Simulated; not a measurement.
Base system: SiC in the zinc blende structure (space group F-43m, No. 216; a = 4.3290 Å).

Structures relaxed with Kohn–Sham DFT with the LDA functional, run with PAW and 420 eV plane waves, no SOC.

Base:

Simulated powder pattern, Co Kα, λ = 1.79026 Å (kinematic, ideal powder, no thermal factors, no anomalous dispersion; the 8 strongest lines at most, above 2 %, up to 2θ = 90°):

```json
[
 {"2θ (°)": "41.97", "I/Imax (%)": "100", "hkl": "(111)"},
 {"2θ (°)": "48.86", "I/Imax (%)": "18", "hkl": "(200)"},
 {"2θ (°)": "71.58", "I/Imax (%)": "45", "hkl": "(220)"},
 {"2θ (°)": "86.60", "I/Imax (%)": "37", "hkl": "(311)"}
]
```

Modification: the cell is scaled by 0.9700 in all directions; the atoms relax in the strained cell.

Question: Where do the lines fall after the change?

Answer: 
Simulated powder pattern, Co Kα, λ = 1.79026 Å (kinematic, ideal powder, no thermal factors, no anomalous dispersion; the 8 strongest lines at most, above 2 %, up to 2θ = 90°):

```json
[
 {"2θ (°)": "43.34", "I/Imax (%)": "100", "hkl": "(111)"},
 {"2θ (°)": "50.47", "I/Imax (%)": "18", "hkl": "(200)"},
 {"2θ (°)": "74.16", "I/Imax (%)": "45", "hkl": "(220)"},
 {"2θ (°)": "89.98", "I/Imax (%)": "38", "hkl": "(311)"}
]
```

The indices refer to the base's conventional cell; one index is shown for lines that coincide.

No phonon test of stability was made.
